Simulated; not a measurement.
System: L1₀ (CuAu-type) FePd. Method: PBE-D3(BJ) (plane waves, PAW).

Settings: plane-wave cutoff 520 eV, 20×20×16 k mesh (along the axes of the cell as run), Fermi–Dirac smearing 0.05 eV, spin-polarised with parallel moments, scalar-relativistic PAW data made under PBE.

Energies at three volumes about the minimum:

| V (Å³/atom) | E − E_lowest (meV/atom) |
|---|---|
| 13.127 | 3.21 |
| 13.395 | 0.00 |
| 13.663 | 2.99 |

Fit a parabola by hand: where is the minimum, and what is the bulk modulus?

Slopes: (0.00 − 3.21)/(13.395 − 13.127) = -11.978 and (2.99 − 0.00)/(13.663 − 13.395) = 11.157 meV/Å³. Curvature E″ = 2 × (11.157 − (-11.978))/(13.663 − 13.127) = 86.325 meV/Å⁶. From the middle of the first interval, the slope vanishes at V0 = 13.2610 − (-11.978)/86.325 = 13.400 Å³/atom. B = V0 E″ = 13.400 × 86.325 meV/Å³ × 0.1602 GPa per meV/Å³ = 185 GPa. The full Birch–Murnaghan fit to all volumes gives V0 = 13.394 Å³/atom and B0 = 185 GPa.

Shape and atoms are relaxed at each volume.

Note: the bulk modulus comes from volumes at which shape and atoms were relaxed.
